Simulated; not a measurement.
ZnSnP2 (I-42d, No. 122; start mp-4175): equilibrium lattice constant a by level of theory

No measured value is used here.

```json
[
 {"level (code)": "LDA", "value (Å)": "5.571"},
 {"level (code)": "PBE", "value (Å)": "5.702"},
 {"level (code)": "PBEsol", "value (Å)": "5.621"},
 {"level (code)": "PBE-D3(BJ)", "value (Å)": "5.629"},
 {"level (code)": "PBE-D4", "value (Å)": "5.630"}
]
```

LDA, PBE, PBEsol, PBE-D3(BJ), PBE-D4: the relaxation could not lower the start's symmetry, so the cell can be a saddle point above a distorted one. The program's density-functional and Hartree–Fock values are scalar-relativistic unless marked +SOC, with PAW data made under PBE.

A start named mp-… is a Materials Project structure, which can be a computed phase never made.

The program is an electronic-structure code.
